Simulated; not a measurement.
## metastable zinc-blende AlN: the defect N vacancy + 1 H

Method: PBE, PAW (plane waves to 420 eV). The supercell holds 64 host sites (2×2×2 repeats of the unit cell), with a 2×2×2 shifted k-point sampling for the final energies. Sites at the start: the N site; 1 H on the vacancy's neighbours. Energies of charged states are corrected for periodic images (point charge plus alignment at distant sites). Dielectric constants: PBE linear response of the host. Host gap at this level: 3.31 eV. A cell of this size leaves errors of a few tenths of an eV. PBE underestimates the host's gap, which shifts levels and can delocalise carriers. Spin–orbit coupling is left out. Each state is the lowest found from its start.

Formation energies E_f are given with the Fermi level at the valence-band maximum. Chemical conditions: Al-rich (Δμ(N) = -2.69 eV, Δμ(H) = -0.003 eV, bounded by AlH3 (R-3c); only phases computed here count, gases as isolated molecules at 0 K); N-rich (Δμ(N) = 0.00 eV, Δμ(H) = -0.34 eV, bounded by NH3 molecule; only phases computed here count, gases as isolated molecules at 0 K). Reference phases: H: H2 molecule in a box, N: N2 molecule in a box.

| charge | moment (μB) | largest move off a lattice site (Å) | image correction with alignment (eV) | E_f, Al-rich (eV) | E_f, N-rich (eV) |
|---|---|---|---|---|---|
| +2 | not spin-polarised | 0.22 | 0.74 | -1.97 | 1.06 |
| +1 | 1.0 | 0.19 | 0.15 | 0.56 | 3.59 |
| 0 | not spin-polarised | 0.10 | 0.00 | 2.57 | 5.60 |
| −1* | 1.0 | 0.11 | – | – | – |

* At this level the carrier isn't localised at the defect: at charge −1 electrons occupy the conduction band. Such a state is shallow or no state of the defect, and this cell gives it no level.

Transition levels above the valence-band maximum: ε(+2/+1) = 2.53 eV; ε(+1/0) = 2.01 eV. On the lower envelope of the bound states, inside the gap: (+2/0) at 2.27 eV; the others aren't thermodynamic.

Flagged in the runs: a strain field that reaches the edge of the cell.
